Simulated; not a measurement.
Consider a 24-atom cell of (Zr,Sn)O2 started in the polar orthorhombic (Pca2_1) structure, site fractions Zr 0.500, Sn 0.500, short-range order +0.50 among the nearest mixed sites of the first mixed sublattice (0 is random, a negative value favours unlike neighbours), space group Pca2_1 at the end, an ordered arrangement that its symmetry holds. Its start:

```
CELL_PARAMETERS angstrom
      5.83430     0.00000     0.00000
      0.00000     9.84191     0.00000
      0.00000     0.00000     5.32311
ATOMIC_POSITIONS crystal
  Zr 0.57485 0.37744 0.30178
  Sn 0.58739 0.87136 0.28759
  Zr 0.92515 0.37744 0.80178
  Sn 0.91261 0.87136 0.78759
  Zr 0.42515 0.12256 0.80178
  Sn 0.41261 0.62864 0.78759
  Zr 0.07485 0.12256 0.30178
  Sn 0.08739 0.62863 0.28759
  O  0.86394 0.49046 0.13062
  O  0.85790 0.98384 0.11843
  O  0.63606 0.49046 0.63062
  O  0.64210 0.98384 0.61843
  O  0.13606 0.00954 0.63062
  O  0.14210 0.51616 0.61843
  O  0.36394 0.00954 0.13062
  O  0.35790 0.51616 0.11843
  O  0.35816 0.23651 0.46955
  O  0.35585 0.74172 0.46003
  O  0.14184 0.23651 0.96955
  O  0.14415 0.74172 0.96003
  O  0.64184 0.26349 0.96955
  O  0.64415 0.75828 0.96003
  O  0.85816 0.26349 0.46955
  O  0.85585 0.75828 0.46003
```

The numbers are results of PBE (plane waves to 420 eV, PAW), not measurements. Spin–orbit coupling is left out. Its k-point mesh 4×2×4, Fermi–Dirac width 0.01 eV.

Question: Predict the alloy's volume, bond lengths and gap.

Answer: The volume per atom is 12.56 Å³ and the O–Zr bonds (within 1.22 times the sum of covalent radii) is 2.122 Å on average, from 2.069 to 2.197 (24). The O–Sn bonds (within 1.22 times the sum of covalent radii) is 2.097 Å on average, from 2.054 to 2.143 (24) and the check of the structure type comes out as not passed: over a tenth of the atoms count other neighbours than the ideal type within 1.2 times their shortest bond (scaled by covalent radii), so no mixing enthalpy is given. The PBE gap over the mesh and listed points off it is 2.60 eV.
